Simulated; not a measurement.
A run: Cd with a change (tensor shear ε_xz = +0.86 %); PBE, without spin-orbit coupling.

Input:

Input:
```yaml
crystal:
  lattice:
    - [3.0294338441, 0, 0.0260531311]
    - [-1.514716922, 2.6235666681, -0.0130265655]
    - [0.0495266827, 0, 5.7589165878]
  atoms:
    - { symbol: Cd, position: [0.6666666667, 0.3333333333, 0.75] }
    - { symbol: Cd, position: [0.3333333333, 0.6666666667, 0.25] }
basis: { ecutwfc: 420, ecutrho_ratio: 4, xc_grid: 2, fft_grid_basis: typed }
kpoints: { mp_grid: { grid: [22, 22, 10] } }
hamiltonian:
  xc: pbe
  dispersion: none
  pseudopotentials: { kind: paw }
scf: { occupations: { method: fermi_dirac, width: 0.1 }, convergence: { dr2_threshold: 0.0000000002 } }
relax: { f_tol: 0.005, max_steps: 50 }
output: { forces: true, stress: true }
checkpoint: { write: state.ck, write_every: 1000 }
```

Output (explanatory and most iteration lines left out):

```
Relaxation: its limit of steps is 50 (relax.max_steps)
Pseudopotential: Cd, paw, valence charge 20
Crystal: 2 atoms, lattice volume = 45.768 Å³
Basis set: ecut = 420 eV, 873 PW (Γ), exchange–correlation on 48×48×80 points (8 copies of the dense FFT grid, shifted against one another)
Bands: 24, of which v1, the nominal top of the filled ones, is band 20 counted from 1 (19 counted from 0)
Symmetry: 4 space group operations
Space group: C2/c (ITA 15), of the structure as read, at distance tolerance 3.6e-5 Å
k-points: 1278 of 4840
Functional: x = pbe(κ = 0.804, μ = 0.2195149727645171), c = pbe(β = 0.06672455060314922)
SCF iter   1: F=—  HF=-16508.914379 eV  |F-HF|=—  |Δ(HF+E_count)|=         —  Δρ=7.22e-4  dr2=2.24e-4  ethr=1.77e-3  ⟨swp⟩=5.6  Hψ=116658  notcnv=0
SCF iter   2: F=—  HF=-16508.914934 eV  |F-HF|=—  |Δ(HF+E_count)|=   5.55e-4  Δρ=4.80e-4  dr2=1.10e-4  ethr=5.60e-7  ⟨swp⟩=2.9  Hψ=68808  notcnv=0
SCF 1 converged in 7 iterations: F = -16508.914966 eV  dr2 = 1.97e-10
relax step   1: F+E_penalty+E_count = -16508.91496626 eV  Δ(F+E_penalty+E_count) = +0.000e0 eV  max|allowed force component| = 7.798e-4 eV/Å  Δτ_max = 0.0000 Å  (7 SCF iters, accepted)
SCF converged after 7 iterations
Free energy (F): -16508.914966 eV
Internal energy: -16508.895496 eV  (E = F + TS)
E sigma→0 (E₀):  -16508.905231 eV
Entropy (-TS):   -0.019471 eV (-9.735 meV/atom)
Fermi energy:    13.627340 eV
--- Forces (eV/Å), atoms counted from 1 ---
  atom   1  Cd    -0.00000000    -0.00077983    -0.00000000
  atom   2  Cd     0.00000000     0.00077983     0.00000000
--- Stress (GPa, compression-positive) ---
        0.046087       0.000000      -0.177616
        0.000000       0.007695       0.000000
       -0.177616       0.000000       0.005642
  P = ⅓ Tr σ = 0.0198 GPa (0.198 kbar)
--- Relaxed structure (1 steps of the walk, 1 accepted, 0 SCFs on fresh bases) ---
  atoms:
    - { symbol: Cd, position: [0.6666666666499999, 0.3333333332999999, 0.7499999999999999] }
    - { symbol: Cd, position: [0.3333333333499999, 0.6666666667, 0.24999999999999997] }
```

The cells carry an imposed strain or load. No phonon test of stability was made. The cell was made from Cd in the hcp (Mg type) structure (space group P6_3/mmc, No. 194) by this change: tensor shear ε_xz = +0.86 %.
